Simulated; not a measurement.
Structures of equal composition on the (0001) surface of wurtzite AlN (Al plane on top): 2x2 Mg adatom at H3; 2x2 Mg adatom at T4. The slabs share one bottom face, and each structure is named by its start. These are constructed structures in small cells; real faces may alloy, dewet or reconstruct in larger ones, and not all known structures of the face are among them. Slabs of about 13 Å with all that they carry, Fermi-Dirac smearing of 0.025 eV. Bottom of the slabs: H caps. Relaxed from the named starts with such symmetry as they have, on meshes of like density; energies extrapolated to zero smearing; no spin-orbit coupling, no U. Spin-polarised runs, if any, are marked in brackets, and their order is one that fits the cell; the others ran without spin. Where a second, spin-polarised start was run, the lower counts.

Host crystal: wurtzite AlN, with a band gap (PBE, scalar-relativistic without spin-orbit coupling).

Method: PBE (plane waves to 420 eV, PAW).

Problem. Rank these by energy per 1x1 cell (lowest first), as PBE gives it.

Solution. 2x2 Mg adatom at T4 (0.000 eV [spin, 1.0 μB a cell], no gap over 0.04 eV on the mesh), 2x2 Mg adatom at H3 (0.051 eV [spin, 0.3 μB a cell], no gap over 0.04 eV on the mesh)
